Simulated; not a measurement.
Consider AlNi in the CsCl type structure (space group Pm-3m, No. 221; a = 2.8935 Å; not spin-polarised; relaxed with 0.1 eV smearing). Axes: x, y, z lie along the cube axes.

Level of theory: plane-wave PAW DFT at the PBE level (unnamed code 420 eV), scalar-relativistic without spin-orbit coupling.

Base values:

Pressure: 0.0 GPa

The change: the cell is stretched by 0.13 % along x with no lateral relaxation; the atoms relax in the strained cell.

Task: What happens to the pressure?

Result: The pressure (mean of the normal stresses, compression positive) goes from zero to -0.2 GPa.

No phonon test of stability was made. Starting moments died away, wholly or in part, for the base; another magnetic solution may exist. The final runs are not spin-polarised.
